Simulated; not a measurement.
The reference is TiO₂ in the rutile structure (space group P4_2/mnm, No. 136; a = 4.644 Å, c = 2.964 Å). Axes: x, y, z lie along a, b, c of the conventional cell.

Method: PBE (PAW; 420 eV plane waves; no spin-orbit coupling), earlier PAW set.

Before the change:

```
Quantity                         Value
-----------------------------  -------
Shortest interatomic distance  1.958 Å
```

Perturbation: biaxial strain +1.78 %, plane normal [001], relaxed out of plane (Cartesian); in-plane vectors clamped, the third vector and the atoms relaxed within the rutile symmetry (P4_2/mnm), so polar distortions were not tried.

### Question
What does the calculation give for the ratio −ε⊥/ε∥ and shortest interatomic distance after the change?

### Answer
The ratio −ε⊥/ε∥ comes out as 0.57; the shortest interatomic distance drops by 0.002 Å, from 1.958 Å to 1.956 Å.

No phonon test of stability was made. All final runs are without spin polarisation.
